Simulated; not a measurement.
# What tensor shear ε_xy = +1.00 % does to CsPbCl3

The parent structure is CsPbCl3 in the cubic perovskite structure (space group Pm-3m, No. 221; a = 5.736 Å). Axes: x, y, z lie along the cube axes.

It is then changed as follows: tensor shear ε_xy = +1.00 % (engineering shear γ = 0.0200); the atoms relax in the strained cell.

Calculations: plane-wave PAW DFT at the PBE level (unnamed code 420 eV), no spin-orbit coupling. k-mesh 6×6×6 (Γ-centred); smearing 0.05 eV (Fermi–Dirac).

Space group: Cmmm (No. 65) (base Pm-3m (No. 221))
Shortest interatomic distance: 2.868 Å (base 2.868 Å)
Energy relative to the base (free energy F): +0.2 meV/atom
Pressure (mean of the normal stresses, compression positive): 0.00 GPa (base 0.00 GPa)
Band gap: 2.17 eV (base 2.21 eV)
Gap character: direct at T
Valley order (the lowest conduction-band minima on the path, energy above the VBM, named in the base's zone): R along [111] 2.17 eV; M along [101] 2.71 eV; Γ 3.67 eV (base R along ⟨111⟩ 2.21 eV; Γ 3.67 eV)
Stress (xx, yy, zz, yz, xz, xy; compression positive): (0.00, 0.00, 0.00, 0.00, 0.00, -0.10) GPa

With Pb present, leaving out spin-orbit coupling can change the band edges. Whether these cells are dynamically stable was not tested. Many cubic perovskites are stable only at high temperature; tilts and polar distortions were not tested. This is not the structure that CsPbCl3 has at room temperature and ambient pressure. k-point labels follow each cell's own Brillouin zone.
